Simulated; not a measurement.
Structure of liquid or glassy (it is in mid-quench) In18Ga18Zn18O70 (periodic cell): The frame is taken from the quench, at a set temperature of 1035 K (mean kinetic temperature of the ramp that ends there 1101 K), run with the CHGNet potential and a short-range wall. O atoms were pushed apart under 1.9 Å during the dynamics, to hinder bonds among them. The volume is set by the preparation, not predicted. It is a model cell: composition and starting density were chosen by hand, and all elements were melted together. Formal charges leave 4 electrons over. The stretch lasted under a few ps.

```
CELL_PARAMETERS angstrom
     11.56028     0.00000     0.00000
      0.00000    11.56028     0.00000
      0.00000     0.00000    11.56028
ATOMIC_POSITIONS crystal
  In 0.56873 0.01338 0.94015
  In 0.40085 0.09646 0.58271
  In 0.28086 0.26394 0.86538
  In 0.90808 0.05590 0.45523
  In 0.02229 0.04202 0.92819
  In 0.03920 0.72326 0.48886
  In 0.54112 0.99528 0.24732
  In 0.83892 0.03617 0.14545
  In 0.67798 0.75374 0.13946
  In 0.80239 0.31386 0.31850
  In 0.89704 0.60854 0.73931
  In 0.82924 0.82415 0.36248
  In 0.53615 0.25497 0.08370
  In 0.05246 0.21367 0.65239
  In 0.24048 0.40053 0.13804
  In 0.79209 0.59133 0.43660
  In 0.46961 0.53295 0.97290
  In 0.90891 0.52895 0.20281
  Ga 0.25265 0.79425 0.98957
  Ga 0.09671 0.43416 0.33268
  Ga 0.30725 0.01987 0.84007
  Ga 0.54065 0.45937 0.49412
  Ga 0.40538 0.85430 0.61737
  Ga 0.65284 0.60882 0.70305
  Ga 0.43613 0.24969 0.32122
  Ga 0.30438 0.06459 0.11446
  Ga 0.57112 0.47787 0.22306
  Ga 0.77224 0.35454 0.63779
  Ga 0.78675 0.28088 0.02381
  Ga 0.11376 0.45779 0.70086
  Ga 0.09365 0.93086 0.24222
  Ga 0.03923 0.21886 0.17491
  Ga 0.30347 0.57285 0.39303
  Ga 0.56514 0.24135 0.77485
  Ga 0.01543 0.35965 0.93766
  Ga 0.41972 0.47773 0.70470
  Zn 0.73879 0.53029 0.99858
  Zn 0.51961 0.70825 0.42734
  Zn 0.64387 0.95323 0.68084
  Zn 0.89116 0.88075 0.65486
  Zn 0.12663 0.67545 0.20973
  Zn 0.75309 0.81848 0.88909
  Zn 0.47633 0.78507 0.86709
  Zn 0.40723 0.76642 0.16227
  Zn 0.23854 0.38452 0.50328
  Zn 0.14943 0.00272 0.58509
  Zn 0.31221 0.84868 0.37247
  Zn 0.18012 0.54828 0.90965
  Zn 0.20831 0.16109 0.36170
  Zn 0.66594 0.17985 0.49963
  Zn 0.21366 0.69422 0.69160
  Zn 0.07126 0.83654 0.81625
  Zn 0.93718 0.79538 0.08392
  Zn 0.82287 0.14600 0.80534
  O  0.26699 0.52542 0.71943
  O  0.70876 0.98965 0.82400
  O  0.86324 0.22530 0.61606
  O  0.34294 0.78224 0.75780
  O  0.46298 0.54161 0.35991
  O  0.31774 0.94940 0.53773
  O  0.90100 0.40826 0.04046
  O  0.73732 0.49425 0.28720
  O  0.89355 0.78519 0.79385
  O  0.57848 0.30526 0.26811
  O  0.93571 0.43621 0.38645
  O  0.79114 0.96467 0.53462
  O  0.52872 0.54404 0.78552
  O  0.11982 0.30994 0.04969
  O  0.64275 0.74239 0.78056
  O  0.17902 0.70310 0.87920
  O  0.64556 0.33876 0.53038
  O  0.83784 0.65764 0.09034
  O  0.52493 0.12590 0.38420
  O  0.28378 0.65742 0.24902
  O  0.32974 0.23048 0.48741
  O  0.61946 0.60080 0.55149
  O  0.70424 0.93507 0.20539
  O  0.71685 0.11695 0.02372
  O  0.38679 0.70367 0.99494
  O  0.09823 0.50693 0.17299
  O  0.28766 0.45061 0.96659
  O  0.75258 0.53867 0.81749
  O  0.45973 0.41161 0.11229
  O  0.18359 0.93455 0.88631
  O  0.87799 0.22135 0.18192
  O  0.78482 0.15527 0.39220
  O  0.10347 0.82081 0.12119
  O  0.71889 0.27821 0.79486
  O  0.55215 0.86736 0.54767
  O  0.38896 0.44576 0.55586
  O  0.03664 0.50028 0.84806
  O  0.45044 0.97505 0.81654
  O  0.10333 0.26492 0.30674
  O  0.33227 0.23501 0.20387
  O  0.41186 0.31108 0.72325
  O  0.92096 0.96557 0.28858
  O  0.13665 0.83249 0.36029
  O  0.08981 0.12111 0.50807
  O  0.25829 0.41805 0.32176
  O  0.87518 0.93201 0.00323
  O  0.28393 0.10077 0.71355
  O  0.05211 0.60715 0.65056
  O  0.46927 0.83678 0.29289
  O  0.94331 0.69363 0.28348
  O  0.80888 0.50680 0.60379
  O  0.26131 0.01869 0.27479
  O  0.50804 0.19627 0.91750
  O  0.67396 0.38298 0.07309
  O  0.58750 0.59671 0.11449
  O  0.12280 0.30989 0.78929
  O  0.99079 0.06583 0.74757
  O  0.07445 0.85370 0.61715
  O  0.56283 0.11472 0.63491
  O  0.84587 0.73173 0.51919
  O  0.26418 0.12305 0.97082
  O  0.68827 0.71775 0.33710
  O  0.34001 0.90518 0.07744
  O  0.92285 0.22574 0.92572
  O  0.08762 0.37058 0.56088
  O  0.47019 0.07726 0.10533
  O  0.06981 0.05203 0.12115
  O  0.11808 0.56582 0.44009
  O  0.61899 0.84018 0.99571
  O  0.33429 0.70829 0.50521
```

Calculation: PBE, scalar-relativistic without spin-orbit coupling (plane waves to 420 eV, PAW). Sampling: the zone centre alone; Fermi-Dirac width 0.1 eV; no spin polarisation.

Task: What static pressure (without the ions' kinetic part) does the frame have on this sampling and cutoff?

Result: 4.52 GPa

Task: Give the DFT forces beside those of the CHGNet potential, and the mean absolute difference of the components.

Result: 
```csv
atom,Fx,Fy,Fz,Fx CHGNet,Fy CHGNet,Fz CHGNet
In1,1.47,1.13,1.83,1.46,1.13,1.61
In2,0.76,2.23,-1.63,0.73,2.09,-1.55
In3,1.46,1.64,-0.76,1.50,1.16,-0.77
In4,2.93,1.66,0.45,2.26,1.75,0.48
In5,0.05,0.37,0.86,-0.06,0.29,0.72
In6,1.12,-0.69,-0.61,0.88,-0.89,-0.78
In7,0.31,0.69,1.94,0.22,0.78,1.56
In8,-1.31,1.21,-0.96,-1.32,1.23,-1.20
In9,0.05,-0.17,1.57,0.17,0.05,1.53
In10,-0.54,1.04,0.67,-0.49,1.01,0.86
In11,0.66,-0.40,0.59,0.53,-0.61,0.48
In12,-1.23,1.43,-0.30,-1.10,0.98,-0.27
In13,0.18,-0.78,0.19,0.35,-0.87,0.51
In14,-1.54,0.51,0.38,-1.50,0.69,0.30
In15,3.51,-0.28,0.10,3.03,-0.41,0.34
In16,-1.07,-2.70,0.03,-0.96,-2.36,0.01
In17,-0.47,0.15,0.19,-0.62,0.08,0.47
In18,-0.22,-0.07,-0.94,-0.09,-0.03,-0.65
Ga19,-0.96,1.89,-0.09,-0.95,1.58,0.15
Ga20,-1.79,0.89,1.76,-1.31,0.70,1.58
Ga21,-0.83,-0.71,1.61,-0.63,-0.44,1.46
Ga22,-0.51,0.63,-0.35,-0.50,0.30,-0.08
Ga23,1.50,-3.85,1.21,1.75,-3.50,1.10
Ga24,0.14,-0.08,1.61,0.46,-0.01,1.27
Ga25,-0.12,-1.18,2.04,0.09,-0.98,1.95
Ga26,0.13,-0.25,1.62,0.32,-0.32,1.36
Ga27,0.02,-0.77,0.34,0.11,-0.88,0.48
Ga28,0.41,-0.20,0.75,0.41,-0.18,0.49
Ga29,1.42,-1.16,0.02,1.22,-1.24,0.03
Ga30,0.51,0.64,-0.91,0.29,0.73,-0.98
Ga31,0.80,1.05,-0.01,0.90,0.79,-0.04
Ga32,0.41,-1.09,-2.61,0.50,-0.67,-2.07
Ga33,-1.02,1.86,-0.40,-0.99,1.71,-0.32
Ga34,-1.55,-0.35,-1.09,-1.17,-0.29,-1.11
Ga35,-0.09,0.36,-0.67,-0.30,0.45,-0.62
Ga36,-2.47,-1.43,0.38,-2.38,-1.62,-0.14
Zn37,0.41,-0.14,-0.93,0.57,-0.06,-0.74
Zn38,0.76,1.11,0.42,0.57,1.03,0.57
Zn39,-0.67,-0.64,-2.05,-0.77,-0.81,-1.84
Zn40,-0.28,0.58,-0.71,-0.31,0.45,-0.70
Zn41,-0.19,0.39,0.86,-0.28,0.36,0.70
Zn42,-0.07,0.93,-0.62,-0.16,0.92,-0.48
Zn43,1.01,-0.31,-0.62,1.13,-0.11,-0.65
Zn44,-0.89,-1.13,-0.67,-1.02,-1.00,-0.67
Zn45,1.42,-1.37,0.51,1.28,-1.14,0.22
Zn46,1.49,-3.06,1.13,1.71,-2.99,1.36
Zn47,-0.86,0.05,0.52,-0.75,-0.05,0.61
Zn48,0.35,0.53,-0.14,0.07,0.64,-0.09
Zn49,1.71,-1.29,1.13,1.77,-1.14,1.23
Zn50,-1.75,-2.15,0.05,-1.52,-1.81,0.04
Zn51,0.65,-0.61,-0.08,0.51,-0.67,-0.01
Zn52,-0.69,-1.24,-1.17,-0.54,-1.27,-1.00
Zn53,0.39,-0.30,-0.30,0.38,-0.32,-0.24
Zn54,0.02,-1.16,-0.85,-0.09,-1.04,-0.82
O55,-1.58,0.23,0.80,-1.55,0.16,0.93
O56,1.09,0.60,-0.74,0.97,0.60,-0.79
O57,0.32,0.24,0.39,0.31,0.13,0.35
O58,0.84,0.89,-2.21,1.02,0.99,-2.18
O59,2.87,-0.60,-0.11,2.57,-0.44,-0.18
O60,-2.25,0.45,-1.67,-2.38,0.14,-1.73
O61,-1.33,1.50,0.76,-1.33,1.36,0.58
O62,-0.63,-1.21,-0.02,-0.63,-0.97,-0.32
O63,1.14,0.22,0.17,1.29,0.43,-0.07
O64,0.49,1.48,0.31,0.50,1.46,-0.01
O65,-0.48,-0.21,-1.94,-0.85,-0.15,-2.08
O66,-0.58,-1.98,1.86,-0.16,-1.91,1.69
O67,-0.50,-0.32,0.99,-0.72,-0.36,1.54
O68,-1.10,-2.11,0.40,-0.94,-1.99,0.23
O69,-0.76,2.04,0.28,-1.02,2.07,0.19
O70,-1.64,1.40,0.44,-1.46,1.88,0.17
O71,-0.31,1.48,0.15,-0.50,1.74,0.29
O72,-0.97,0.32,-1.36,-1.10,0.03,-1.22
O73,-0.53,-1.20,-0.23,-0.58,-1.08,-0.15
O74,1.22,0.39,-0.01,1.36,0.35,0.10
O75,-0.57,0.29,-2.59,-0.62,0.10,-2.77
O76,-1.62,-0.82,-2.26,-1.56,-0.82,-2.11
O77,-0.38,-1.11,0.81,-0.29,-1.04,0.81
O78,0.14,2.09,0.85,0.12,2.18,0.83
O79,0.96,-0.72,0.57,1.18,-1.03,0.20
O80,-1.52,0.77,0.93,-1.39,0.62,0.91
O81,1.13,-1.13,-0.08,1.66,-1.08,-0.20
O82,0.67,-0.23,1.31,0.65,-0.36,1.30
O83,-1.66,1.31,0.20,-1.48,1.71,-0.17
O84,-1.11,-1.03,0.60,-1.34,-0.89,0.70
O85,-0.01,-0.32,-0.90,0.13,-0.33,-0.92
O86,-0.95,1.14,-1.12,-0.59,0.68,-1.24
O87,-0.13,-1.16,-1.24,-0.32,-0.66,-1.08
O88,-0.61,1.13,-1.01,-0.81,0.94,-0.86
O89,-0.84,-0.03,1.38,-1.04,-0.32,1.45
O90,1.23,0.79,-2.39,1.51,1.09,-2.33
O91,-1.59,-0.65,-0.04,-1.51,-0.71,0.03
O92,1.32,-1.56,-0.26,1.20,-1.47,-0.10
O93,-1.58,1.10,-0.26,-1.74,1.09,-0.39
O94,-0.69,-0.39,-0.90,-0.58,-0.63,-0.83
O95,1.21,-0.41,2.03,1.18,-0.47,2.32
O96,1.89,-0.49,0.64,1.83,-0.37,0.54
O97,-0.04,-0.12,0.77,-0.18,0.12,0.71
O98,-1.04,0.28,-2.58,-1.14,0.41,-2.63
O99,1.02,0.95,1.55,0.72,1.25,1.57
O100,1.14,-1.00,-0.36,1.53,-0.77,-0.49
O101,-2.34,1.44,-0.27,-2.48,1.32,-0.20
O102,0.59,0.89,0.15,0.47,0.88,0.22
O103,-0.02,-0.24,1.06,-0.08,-0.15,1.16
O104,0.50,0.13,0.78,0.55,0.18,0.57
O105,0.64,-0.46,0.40,0.63,-0.63,0.46
O106,-1.11,-0.03,-0.29,-1.07,-0.17,-0.22
O107,-0.30,0.04,-1.03,-0.38,0.10,-1.02
O108,0.72,-0.36,-0.91,0.68,-0.09,-0.97
O109,0.19,0.96,-0.59,0.12,0.51,-0.77
O110,0.00,-0.16,0.64,0.03,-0.11,0.85
O111,-0.38,-0.53,0.37,-0.36,-0.53,0.72
O112,-0.20,-0.09,0.98,-0.35,0.10,1.09
O113,2.21,1.22,1.39,2.14,1.19,1.41
O114,2.30,1.14,1.37,2.09,1.29,1.38
O115,0.04,-0.13,-0.73,0.16,-0.11,-0.58
O116,-0.76,0.09,-0.67,-0.75,0.05,-0.66
O117,-0.97,-0.66,-0.74,-0.94,-0.68,-0.82
O118,-0.50,-0.98,-0.08,-0.30,-1.23,-0.08
O119,0.27,-0.01,1.27,0.27,-0.27,1.52
O120,1.21,0.19,-0.03,1.06,0.15,0.03
O121,-0.50,1.84,0.49,-0.65,1.44,0.30
O122,2.15,-0.09,-1.39,2.09,-0.04,-1.51
O123,-0.86,0.03,-0.48,-0.80,-0.19,-0.28
O124,0.53,0.09,-0.88,0.64,0.10,-0.85
```
(forces in eV/Å)
Mean absolute difference 0.144 eV/Å against an r.m.s. DFT component of 1.09 eV/Å.
